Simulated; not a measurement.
SiC under load (space group F-43m), PBE with spin-orbit coupling, rigid bands run with an electronic-structure code. Condition of this run: hydrostatic pressure of 30 GPa (compression positive) (the target of the relaxation). Band gap 1.25 eV, N_c = 1.37e19 cm⁻³ and N_v = 1.74e20 cm⁻³ at 300 K, conductivity masses of 0.288 mₑ (electrons) and 0.723 mₑ (holes). Take k_BT = 0.02585 eV.

**Question.** Find the intrinsic carrier density and the intrinsic Fermi level.

**Answer.** n_i = √(N_c N_v) exp(−E_g/2k_BT) = 4.88e19 × exp(−24.18) = 1.5e9 cm⁻³. The level lies (k_BT/2) ln(N_v/N_c) = 33 meV from mid-gap (positive towards the conduction band). Each 0.1 eV added to the gap lowers n_i by a factor of 6.9.

**Question.** A film of it is 8 nm thick. Estimate the confinement energies in an infinite well.

**Answer.** ħ²π²/(2m t²) = 0.376 eV·nm²/(m/mₑ × t²) gives 20.4 meV for electrons and 8.13 meV for holes, so the gap would widen to about 1.28 eV. Finite barriers and nonparabolic bands lower this, and with several valleys or bands the heaviest mass along the normal sets the lowest level, not this average.

**Question.** What built-in voltage has an abrupt junction with N_A = 1e16 and N_D = 1e18 cm⁻³, all dopants ionised?

**Answer.** V_bi = E_g/e − (k_BT/e) ln(N_c N_v/(N_A N_D)) = 1.25 − 0.02585 × 12.38 = 0.93 V, for the computed gap.

Rigid bands with the computed gap; masses take one relaxation time for all states. Geometry: cell and atoms relaxed with PBEsol.
